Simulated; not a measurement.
Consider the energy of one form of WO3 over another. The value is E(A) − E(B), in meV per atom.

A: WO3 (P4/nmm), 8 atoms in the cell; spin state with PBE: run without spin, k-point mesh 8×6×6 on the run's own vectors.
```
WO3
1.0
    0.00000     0.00000     4.01369
    5.34326     0.00000     0.00000
    0.00000     5.34326     0.00000
W O
2 6
Direct
  0.93158   0.50000   0.00000
  0.06842   0.00000   0.50000
  0.49511   0.50000   0.00000
  0.50489   0.00000   0.50000
  0.00000   0.25000   0.25000
  0.00000   0.25000   0.75000
  0.00000   0.75000   0.75000
  0.00000   0.75000   0.25000
```

B: WO3 (Pbca), 32 atoms in the cell; this is a cell whose start was taken from, or built on, an entry of a structure database, and that this text hasn't matched to a measured one; spin state with PBE: run without spin, k-point mesh 5×5×5 on the run's own vectors.
```
CELL_PARAMETERS angstrom
      0.00000    -7.52410     0.00000
     -7.72129     0.00000    -0.01193
      0.01280     0.00000    -7.86872
ATOMIC_POSITIONS crystal
  W  0.75486 0.52734 0.77970
  W  0.24514 0.47266 0.22030
  W  0.25486 0.47266 0.72030
  W  0.74514 0.52734 0.27970
  W  0.75499 0.02730 0.72030
  W  0.24501 0.97270 0.27970
  W  0.25499 0.97270 0.77970
  W  0.74501 0.02730 0.22030
  O  0.76330 0.01130 0.99640
  O  0.23670 0.98870 0.00360
  O  0.26330 0.98870 0.50360
  O  0.73670 0.01130 0.49640
  O  0.76289 0.51132 0.50363
  O  0.23711 0.48868 0.49637
  O  0.26289 0.48868 0.99637
  O  0.73711 0.51132 0.00363
  O  0.00078 0.00034 0.73655
  O  0.99922 0.99966 0.26345
  O  0.50078 0.99966 0.76345
  O  0.49922 0.00034 0.23655
  O  0.50077 0.49903 0.73696
  O  0.49923 0.50097 0.26304
  O  0.00077 0.50097 0.76304
  O  0.99923 0.49903 0.23696
  O  0.24985 0.74182 0.75340
  O  0.75015 0.25818 0.24660
  O  0.74985 0.25818 0.74660
  O  0.25015 0.74182 0.25340
  O  0.24919 0.24179 0.74658
  O  0.75081 0.75821 0.25342
  O  0.74919 0.75821 0.75342
  O  0.25081 0.24179 0.24658
```

Computed with an electronic-structure code (plane waves, PAW), the program's default PAW set, cutoff 420 eV. The structures are at rest with PBE; other levels are single points on them. HSE06 runs on coarser k-point meshes, mended by the PBE difference between the two meshes. Neutral cells; Fermi-Dirac smearing of at most 0.05 eV in the solids, energies taken to zero width. The lattices are those relaxed with PBE, so at other levels the solids can be strained. Larger cells are relaxed from a start prepared with the learned potential CHGNet, on a coarser mesh till forces fall under 0.03 eV/Å, which some starts already meet. A dispersion term (D3(BJ), or D4 for r2SCAN) was computed beside these levels and is taken off wherever the name lacks it. Static lattices, no vibrational contributions. No structure search was made; lower ones may exist. Spin-orbit coupling is left out. The d electrons get no Hubbard U.

### Question
Estimate the value that HSE06 returns for this input.

### Answer
8 meV/atom for A less B, so WO3 (Pbca) (B) lies lower.

The program is a code for electronic structure.
